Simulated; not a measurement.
A set of cells, compared by their Ge–Ge–Ge angle.

Cell A: a sheet of composition Ge2 laid out as a (111) plane of Ge (diamond, Fd-3m), 2 atoms, hexagonal cell of 4.07 Å (14.4 Å²), symmetry P-3m1, 0.7 Å thick under 16 Å of vacuum, in-plane vectors held at the crystal's; planes from bottom to top: Ge × 2; all atoms within 0.5 Å of the crystal's sites, so no reconstruction, which faces of such crystals often take at lower energy; a model cell; spin state with PBE: run without spin, k-point mesh 8×8×1.
```xyz
2
Lattice="4.0742 0.0000 0.0000 -2.0371 3.5284 0.0000 0.0000 0.0000 16.6924" Properties=species:S:1:pos:R:3 pbc="T T T"
Ge     0.0000     2.3522     8.6808
Ge     2.0371     1.1761     8.0116
```

Cell B: Ge (diamond, Fd-3m), 2 atoms in the cell, a perfect crystal on lattice vectors that match the other cells', k-point mesh 8×8×9 on the run's own vectors.

Computed with an electronic-structure code (plane waves, PAW), its PAW set soft_1. Each column's cells are at rest at that level; cells on a host keep its relaxed lattice. The structures are the rest points that the relaxations reached, not proven lowest. The meshes named are those of the closing points. Atoms count as bonded under 1.18 times the sum of their covalent radii (1.35 for H and a metal); two metal atoms count in their first shell alone, and not where both have two or more other neighbours. Mean, with the range where angles differ.

Values (°):

| system | PBE |
|---|---|
| A | 112.8 |
| B | 109.5 |

With PBE the value of A exceeds that of B by 3.3°.

The program is a quantum-chemistry and plane-wave code.
